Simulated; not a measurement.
Levels about the gap of hydrogenated amorphous silicon nitride (Si₃₀N₄₀H) (71 atoms in a cell of 795 Å³, 2.93 g/cm³; zone centre alone, so wide bands show as single levels with stretches between that a denser mesh fills), at the geometry that PBE relaxed, where it gives 1.4 GPa on a denser mesh. The participation number counts the atoms over which a state spreads; weights are charges in smoothed Voronoi cells. The levels come from a single point, so bond lengths are those of that geometry. Method of the levels: r2SCAN, scalar-relativistic without spin-orbit coupling. Sampling: the zone centre alone; Fermi-Dirac width 0.01 eV; collinear spin, started from moments on atoms (at the end a net moment of 1.0 μB). The usual formal charges leave 1 electrons over, so the level spacing at the Fermi energy parts defect or band states and needn't be the band gap. In the spin-polarised cell the level spacing at the Fermi energy can part levels of unlike spin. At PBE the levels at both edges of the gap are localised (band-tail or defect states), and the nearest spread-out levels lie 2.4 eV apart at the zone centre.

A CHGNet melt-quench gave the starting glass, which DFT then relaxed. N atoms were pushed apart under 1.9 Å during the dynamics, to hinder bonds among them. The hot cell started wider than the set density and was brought back towards it in steps. It is the lowest in DFT energy of 2 quenches. It is a model cell: composition and starting density were chosen by hand, and all elements were melted together. No dispersion term was used. Its density started from a set value of 2.93 and ended at 2.93 g/cm³. The simulated quench (nominally 760 K/ps over its main leg) is rapid and tends to freeze in more defects than a deposited or slowly cooled glass has. A cell of this size samples the disorder only roughly. The volume was held where the preparation left it, at a PBE pressure of 1.4 GPa. Stress components on the final sampling reach 4.7 GPa.

| E - E(highest filled), eV | filling | spin | participation number | largest on | weight N | weight Si | weight H |
|---|---|---|---|---|---|---|---|
| -0.37 | filled | up | 23.0 | N, 3 neighbours | 0.79 | 0.20 | 0.00 |
| -0.30 | filled | dn | 15.2 | N, 3 neighbours | 0.90 | 0.10 | 0.00 |
| -0.20 | filled | up | 19.3 | Si, 3 neighbours | 0.74 | 0.26 | 0.00 |
| -0.11 | filled | up | 6.7 | N, 3 neighbours | 0.89 | 0.11 | 0.00 |
| -0.11 | filled | dn | 7.0 | N, 3 neighbours | 0.89 | 0.10 | 0.00 |
| 0.00 | filled | up | 3.6 | N, 2 neighbours | 0.88 | 0.12 | 0.00 |
| 0.00 | filled | dn | 3.8 | N, 2 neighbours | 0.88 | 0.12 | 0.00 |
| 1.24 | empty | dn | 7.0 | Si, 3 neighbours | 0.44 | 0.56 | 0.00 |
| 2.65 | empty | up | 21.3 | Si, 3 neighbours | 0.47 | 0.52 | 0.01 |
| 2.72 | empty | dn | 19.9 | Si, 3 neighbours | 0.47 | 0.53 | 0.01 |
| 3.16 | empty | up | 8.1 | Si, 3 neighbours | 0.43 | 0.56 | 0.02 |
| 3.18 | empty | dn | 8.0 | Si, 3 neighbours | 0.44 | 0.55 | 0.02 |
| 3.34 | empty | up | 14.5 | Si, 4 neighbours | 0.41 | 0.59 | 0.00 |
| 3.46 | empty | up | 19.4 | Si, 4 neighbours | 0.43 | 0.57 | 0.01 |

Most localised among these is the filled level at -0.00 eV, on a N atom, which has 2 neighbours (Si 1.67 Å, Si 1.68 Å).
